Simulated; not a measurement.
**V_Al in NiAl (Pm-3m)**

Level of theory: PBE, PAW (plane waves to 420 eV). Cell and caveats: 54-site cell; 4×4×4 shifted k-points; start: the Al site; no Hubbard U; energies good to tenths of an eV; the relaxation kept the symmetry of the starting site.

Neighbours after relaxation, in Å: of the emptied site: Ni 2.49, Ni 2.49, Ni 2.49, Ni 2.49, Ni 2.49, Ni 2.49, Ni 2.49, Ni 2.49 (the complete first shell).

Formation energies E_f are those of the neutral cell. Chemical conditions: Al-rich (Δμ(Al) = -0.45 eV, bounded by Al3Ni2 (P-3m1); only phases computed here count, gases as isolated molecules at 0 K); Ni-rich (Δμ(Al) = -1.02 eV, bounded by Al3Ni5 (Cmmm); only phases computed here count, gases as isolated molecules at 0 K). Reference phases: Al: fcc Al.

| charge | moment (μB) | point group | largest move off a lattice site (Å) | E_f, Al-rich (eV) | E_f, Ni-rich (eV) |
|---|---|---|---|---|---|
| 0 | not spin-polarised | Oh | 0.03 | 2.20 | 1.63 |

Point groups are those of the whole cell at tolerances of 0.03 and 0.1 Å ("near" where only the looser one holds); none is given for unsettled states.

All states together cost very roughly 4 core-minutes.
